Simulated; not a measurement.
```yaml
crystal:
  lattice:
    - [13.50000, 0.00000, 0.00000]
    - [0.00000, 13.50000, 0.00000]
    - [0.00000, 0.00000, 4.09852]
  atoms:
    - { symbol: Ta, position: [0.42764, 0.42764, 0.00000] }
    - { symbol: N, position: [0.41165, 0.41165, 0.50000] }
    - { symbol: N, position: [0.41165, 0.58835, 0.00000] }
    - { symbol: Ta, position: [0.42764, 0.57236, 0.50000] }
    - { symbol: N, position: [0.58835, 0.41165, 0.00000] }
    - { symbol: Ta, position: [0.57236, 0.42764, 0.50000] }
    - { symbol: Ta, position: [0.57236, 0.57236, 0.00000] }
    - { symbol: N, position: [0.58835, 0.58835, 0.50000] }
```

These are PBE (plane waves to 420 eV, PAW) values and carry that method's errors. Mesh 1×1×14. No spin polarisation, so a magnetic state wasn't tested. Isolated but for its images some 11 Å away. A model structure. Only distortions within the start's symmetry and period were free. Values not marked SOC lack spin–orbit coupling. Buckling under compression is shut out by symmetry and the short period.

### Question
Say what this body is, and give its properties.

### Answer
Bare TaN wire along [100], square section, 8 atoms a period. An idealised model, cut from the bulk lattice.
- largest distance between nuclei across the axis = 3.37 Å
- energy over the bulk TaN = +817 meV/atom
- PBE gap = none (under 0.01 eV)
- work function (PBE) = 3.31 eV
- axial stiffness dF/dε = 227 nN
